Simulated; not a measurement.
## (SrVO3)8/(NaNbO3)2 cubic perovskite (001) superlattice on SrVO3 (NaNbO3 held in this type, which need not be the stable form; untilted, as the cell's symmetry holds it, where a distortion can lie lower; ending in P4mm with a mean c/a of 1.02, so no longer cubic)

A (001) superlattice of 8 unit cells of SrVO3 and 2 of NaNbO3 (both in the cubic perovskite type), in-plane lattice that of SrVO3; the cell holds Sr8O30V8Na2Nb2 (NaNbO3 held in this type, which need not be the stable form; untilted, as the cell's symmetry holds it, where a distortion can lie lower; ending in P4mm with a mean c/a of 1.02, so no longer cubic).

These are PBE (plane waves to 420 eV, PAW) values and carry that method's errors. Scalar-relativistic, without spin–orbit coupling; the runs are not spin-polarised. Its k-point mesh 10×10×1, Fermi–Dirac width 0.05 eV.

period: 39.29 Å
in-plane lattice vector: 3.858 Å
strain of bulk NaNbO3 held on this lattice, in plane and along the normal: -2.97 %, then +1.15 %

```yaml
crystal:
  lattice:
    - [3.85821, 0.00000, 0.00000]
    - [0.00000, 3.85821, 0.00000]
    - [0.00000, 0.00000, 39.28735]
  atoms:
    - { symbol: Sr, position: [0.00000, 0.00000, 0.00313] }
    - { symbol: O, position: [0.50000, 0.50000, 0.00403] }
    - { symbol: V, position: [0.50000, 0.50000, 0.05183] }
    - { symbol: O, position: [0.50000, 0.00000, 0.05247] }
    - { symbol: O, position: [0.00000, 0.50000, 0.05247] }
    - { symbol: Sr, position: [0.00000, 0.00000, 0.10106] }
    - { symbol: O, position: [0.50000, 0.50000, 0.10119] }
    - { symbol: V, position: [0.50000, 0.50000, 0.15017] }
    - { symbol: O, position: [0.50000, 0.00000, 0.15029] }
    - { symbol: O, position: [0.00000, 0.50000, 0.15029] }
    - { symbol: Sr, position: [0.00000, 0.00000, 0.19930] }
    - { symbol: O, position: [0.50000, 0.50000, 0.19951] }
    - { symbol: V, position: [0.50000, 0.50000, 0.24833] }
    - { symbol: O, position: [0.50000, 0.00000, 0.24843] }
    - { symbol: O, position: [0.00000, 0.50000, 0.24843] }
    - { symbol: Sr, position: [0.00000, 0.00000, 0.29742] }
    - { symbol: O, position: [0.50000, 0.50000, 0.29744] }
    - { symbol: V, position: [0.50000, 0.50000, 0.34653] }
    - { symbol: O, position: [0.50000, 0.00000, 0.34651] }
    - { symbol: O, position: [0.00000, 0.50000, 0.34651] }
    - { symbol: Sr, position: [0.00000, 0.00000, 0.39554] }
    - { symbol: O, position: [0.50000, 0.50000, 0.39553] }
    - { symbol: V, position: [0.50000, 0.50000, 0.44459] }
    - { symbol: O, position: [0.50000, 0.00000, 0.44462] }
    - { symbol: O, position: [0.00000, 0.50000, 0.44462] }
    - { symbol: Sr, position: [0.00000, 0.00000, 0.49366] }
    - { symbol: O, position: [0.50000, 0.50000, 0.49373] }
    - { symbol: V, position: [0.50000, 0.50000, 0.54259] }
    - { symbol: O, position: [0.50000, 0.00000, 0.54266] }
    - { symbol: O, position: [0.00000, 0.50000, 0.54266] }
    - { symbol: Sr, position: [0.00000, 0.00000, 0.59178] }
    - { symbol: O, position: [0.50000, 0.50000, 0.59170] }
    - { symbol: V, position: [0.50000, 0.50000, 0.64089] }
    - { symbol: O, position: [0.50000, 0.00000, 0.64089] }
    - { symbol: O, position: [0.00000, 0.50000, 0.64089] }
    - { symbol: Sr, position: [0.00000, 0.00000, 0.69014] }
    - { symbol: O, position: [0.50000, 0.50000, 0.68981] }
    - { symbol: V, position: [0.50000, 0.50000, 0.73763] }
    - { symbol: O, position: [0.50000, 0.00000, 0.73864] }
    - { symbol: O, position: [0.00000, 0.50000, 0.73864] }
    - { symbol: Na, position: [0.00000, 0.00000, 0.77994] }
    - { symbol: O, position: [0.50000, 0.50000, 0.79066] }
    - { symbol: Nb, position: [0.50000, 0.50000, 0.83762] }
    - { symbol: O, position: [0.50000, 0.00000, 0.84556] }
    - { symbol: O, position: [0.00000, 0.50000, 0.84556] }
    - { symbol: Na, position: [0.00000, 0.00000, 0.88618] }
    - { symbol: O, position: [0.50000, 0.50000, 0.89818] }
    - { symbol: Nb, position: [0.50000, 0.50000, 0.94498] }
    - { symbol: O, position: [0.50000, 0.00000, 0.95348] }
    - { symbol: O, position: [0.00000, 0.50000, 0.95348] }
```
